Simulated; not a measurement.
## Worked sum: reaction energy

Subject: the reaction energy. Reaction: Ti4O7 (Pmm2) → 2 Ti2O3 (Imm2) + 1/2 O2 (gas). The sign is products less reactants.

Ti2O3 (Imm2), 5 atoms in the cell; this is a hypothetical cell, built from anatase TiO2 by taking out oxygen, and not the corundum-type Ti2O3 found in nature; spin state with r2SCAN: run without spin. Conventional cell: a = 3.4296 Å, b = 3.7724 Å, c = 10.1896 Å, α = β = γ = 90.00°.

Ti4O7 (Pmm2), 11 atoms in the cell; this is a hypothetical cell, also built from anatase by taking out oxygen, and not the triclinic Magnéli phase Ti4O7; spin state with r2SCAN: run without spin. Conventional cell: a = 3.663 Å, b = 3.780 Å, c = 9.832 Å, α = 90.00°, β = 90.00°, γ = 90.00°.

The program with PAW potentials; structures come from r2SCAN relaxations, nuclei static, no net charge. The program runs with its default PAW set. Other levels take these structures. The lattices are those relaxed with r2SCAN, so at other levels the solids can be strained, which adds to the spread. A dispersion term (D3(BJ), or D4 for r2SCAN) was computed beside these levels and is taken off wherever the name lacks it. The PAW files were made for PBE and serve at the other functionals too. Space groups of crystals are read within 0.01 Å.

Total energies of the cells in eV, at zero smearing width. They compare only within one column; the weights balance every element.

```
cell          atoms  weight        r2SCAN           LDA
------------  -----  ------  ------------  ------------
Ti2O3 (Imm2)      5      +4   -6721.52863   -6572.72402
Ti4O7 (Pmm2)     11      −2  -14014.02205  -13702.94787
O2 (gas)          2      +1   -1131.96621   -1104.70294
```

r2SCAN: 4 × (-6721.52863) − 2 × (-14014.02205) + (-1131.96621) = 9.963 eV; dividing by 2 gives 4.98 eV.

LDA: 4 × (-6572.72402) − 2 × (-13702.94787) + (-1104.70294) = 10.297 eV; dividing by 2 gives 5.15 eV.

What follows from the r2SCAN value: Per mole of the reaction as written, 4.982 eV × 96.485 = 480.7 kJ. This holds for these hypothetical cells without spin, not for the real phases of Ti2O3 and Ti4O7; magnetic states of the solids, which weren't tried, could lie lower. O2 was run as a triplet.
